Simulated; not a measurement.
Consider InP in the zinc blende structure (space group F-43m, No. 216; a = 5.960 Å). Axes: x, y, z lie along the cube axes.

Level of theory: PBE (PAW, spin-orbit coupling left out).

One thing is altered: the cell is compressed by 2.50 % along z with no lateral relaxation; the atoms relax in the strained cell.

### Question
Predict the stress tensor and what it implies for the stiffness.

### Answer
Stress of the strained cell less that of the base (GPa, compression positive):
```
   1.26    0.00    0.00
   0.00    1.26    0.00
   0.00    0.00    2.23
```

Then −Δσ_ii/ε with ε = -0.0250 gives secant stiffness values (nonlinear terms included at this strain): C33 ≈ 89 GPa, C13 ≈ 50 GPa and C23 ≈ 50 GPa.

As a check, the harmonic strain energy −½ V₀ Δσ:ε is 4.6 meV/atom; the computed energy rise is 4.6 meV/atom.

Whether these cells are dynamically stable was not tested.
